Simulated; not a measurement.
Consider TiO2 in the anatase structure (space group I4_1/amd, No. 141; a = 3.770 Å, c = 9.552 Å). Axes: x, y, z lie along a, b, c of the conventional cell.

Now apply this change: biaxial strain +1.94 %, plane normal [001], relaxed out of plane (Cartesian); in-plane vectors clamped, the third vector and the atoms free.

Levels (PAW): PBEsol (420 eV, scalar-relativistic without spin-orbit coupling); r2SCAN (500 eV, no SOC); HSE06 (420 eV, no spin-orbit coupling).

One geometry, relaxed with PBEsol, under each level:

| level | band gap | lowest conduction level above the VBM at special points | pressure |
|---|---|---|---|
| PBEsol | 1.94 eV | Γ 1.94 eV; M 2.35 eV; S 2.99 eV; S₀ 2.99 eV | -3.77 GPa |
| r2SCAN | [?] | [?] | [?] |
| HSE06 | 3.46 eV | Γ 3.46 eV; M 3.92 eV; S 4.59 eV | – |

Problem. Give the withheld r2SCAN results.

Solution. 
- r2SCAN, band gap: 2.36 eV
- r2SCAN, lowest conduction level above the VBM at special points: Γ 2.36 eV; M 2.75 eV; S 3.39 eV; S₀ 3.39 eV
- r2SCAN, pressure: -2.32 GPa

Single points use the geometry relaxed with PBEsol. Their cutoffs differ, which shifts pressures a little. HSE06 was sampled on its mesh, a few special points and the semilocal edge points, so its gap is an upper bound. No phonon test of stability was made. All final runs are without spin polarisation.
